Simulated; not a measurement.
# TiAl3: point defects

The parent structure is an 8-atom supercell of TiAl3 (space group I4/mmm, No. 139; a = 3.824 Å, c = 8.560 Å) at its relaxed geometry.

One neutral defect a cell, atoms relaxed at fixed cell.

Level of theory: r2SCAN (plane waves to 500 eV, PAW, without spin-orbit coupling), earlier PAW set.

| case | largest displacement of a host atom from its site in the perfect cell | pressure |
|---|---|---|
| perfect supercell | – | 0.0 GPa |
| Ti vacancy | … | -1.0 GPa |
| Al interstitial (started 1.91 Å from the nearest host atom) | 1.09 Å | 25.9 GPa |
| Al interstitial (started 1.80 Å from the nearest host atom), symmetric start | 1.10 Å | 25.9 GPa |
| Al vacancy | 0.01 Å | … |
| H interstitial (started 1.80 Å from the nearest host atom) | 0.04 Å | … |

Q: Complete the table.

A: 
- Ti vacancy, largest displacement of a host atom from its site in the perfect cell: 0.03 Å
- Al vacancy, pressure: -2.1 GPa
- H interstitial (started 1.80 Å from the nearest host atom), pressure: 1.6 GPa

In so small a cell the defect repeats every few ångströms: this is an ordered compound, not a dilute defect. Defects with a symmetric start kept the site's symmetry and may sit on a saddle; the others started slightly shaken. The final runs are not spin-polarised.

The program is a first-principles code.
